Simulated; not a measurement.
A user runs the unnamed code on BaO (Fm-3m, 2 atoms in the cell) and asks whether the run is sound. The aim is a self-consistent single point with DFT, LDA (PW92), plane waves, PAW files made with PBE.

Cell that was meant: a = 3.9213 Å, b = 3.9213 Å, c = 3.9213 Å, α = 60.00°, β = 60.00°, γ = 60.00°.

Part of the input:

Unnamed-code input:
```yaml
  xc: lda
  pseudopotentials: { paw: { folder: ./paw }, kind: paw }
scf:
  occupations: { method: fermi_dirac, width: 1.36 eV }
output:
  forces: true
  eigenvalues: true
```

Log, with long lists cut:

```
WARN basis.ecutwfc = 420 eV, the default
WARN dft: RAYON_NUM_THREADS=1 ignored (pool sized by the plan → 1); use --threads N
   [... lines left out ...]
PAW frozen core: O, regenerated for the run's functional, and the local potential with it
Initial density: superposition of atomic densities (chi_scale 0.1, normalization cell, long waves kept (reshape's long-wave potential 0.00 eV rms))
Initial wavefunctions: pseudopotential atomic-orbital guess
Eigensolver: davidson
Functional: x = slater, c = lda
SCF iter   1: F=—  HF=-6341.504798 eV  |F-HF|=—  |Δ(HF+E_count)|=         —  Δρ=1.56e-1  dr2=1.17e1  ethr=3.10e-3  ⟨swp⟩=7.6  Hψ=9216  notcnv=0
all-band conjugate gradients solve this SCF's bands
automatic band count: the SCF goes on with 34 bands, as 21 were too few: the levels above may hold too much charge
preconditioner: auto → Kerker (q_TF=auto, 2.317 Å⁻¹)
   [... lines left out ...]
SCF iter   5: F=—  HF=-6339.479411 eV  |F-HF|=—  |Δ(HF+E_count)|=   5.73e-4  Δρ=6.00e-4  dr2=1.62e-4  ethr=1.61e-5  ⟨swp⟩=1.4  Hψ=1025  notcnv=0
SCF iter   6: F=—  HF=-6339.479414 eV  |F-HF|=—  |Δ(HF+E_count)|=   3.15e-6  Δρ=1.39e-4  dr2=1.13e-5  ethr=1.01e-6  ⟨swp⟩=1.0  Hψ=994  notcnv=0
SCF iter   7: F=—  HF=-6339.479413 eV  |F-HF|=—  |Δ(HF+E_count)|=   1.49e-6  Δρ=2.31e-5  dr2=2.00e-7  ethr=7.08e-8  ⟨swp⟩=1.0  Hψ=994  notcnv=0
SCF iter   8: F=-6339.479413 eV  HF=-6339.479413 eV  |F-HF|=6.64e-11  |Δ(HF+E_count)|=   3.12e-9  Δρ=2.00e-6  dr2=1.25e-9  ethr=6.25e-10  ⟨swp⟩=6.5  Hψ=3477  notcnv=0
SCF 1 converged in 8 iterations: F = -6339.479413 eV  dr2 = 1.25e-9
Free energy (F): -6339.479413 eV
Internal energy: -6334.515615 eV  (E = F + TS)
E sigma→0 (E₀):  -6336.997514 eV
Entropy (-TS):   -4.963798 eV (-2481.899 meV/atom)
Fermi energy:    9.642428 eV
--- Forces (eV/Å), atoms counted from 1 ---
  atom   1  Ba     0.00000000     0.00000000    -0.00000000
  atom   2  O      0.00000000    -0.00000000     0.00000000
--- Stress (GPa, compression-positive) ---
        0.710245      -0.000000       0.000000
        0.000000       0.710245       0.000000
        0.000000       0.000000       0.710245
  P = ⅓ Tr σ = 0.7102 GPa (7.102 kbar)
  The stress holds the Pulay correction. Without it, at fixed plane waves, as pw.x and ABINIT print it: P = 0.4064 GPa
```

Problem. Is this run sound? If not, what is wrong?

Solution. The run is not sound. The fault is a smearing width that is far too large. A width of many tenths of an electronvolt moves electrons far across the Fermi level or the gap, and the free energy and its derivatives carry a large smearing term. To fix it, use a width small against the gap or band features. The run converged in 8 iterations without an error; against the sound input the free energy falls by 895 meV/atom and the pressure goes from -4.53 to 0.71 GPa.

An input that runs soundly differs in these lines (not the only fix; some lines may just follow from the change or write a value another way):
```diff
-  occupations: { method: fermi_dirac, width: 1.36 eV }
+  occupations: { method: fixed }
```

With that input, the run converged in 9 iterations: free energy E − TS (on the zero of these files) -6337.6896 eV; top of the valence band (on the code's own zero) 8.15 eV; gap on the k-point mesh 1.92 eV; pressure -4.53 GPa (DFT, LDA (PW92), plane waves, PAW files made with PBE).

On the sound input: the starting cell comes from a database of computed structures (which also holds hypothetical and non-ambient phases and stackings), without a prior relaxation at this level. Its lattice was rescaled by a random factor within 2.5 % of one. With a pressure of about -5 GPa the cell is away from its equilibrium volume at this level. The unnamed code's pressure includes its estimate of the finite-basis (Pulay) stress.
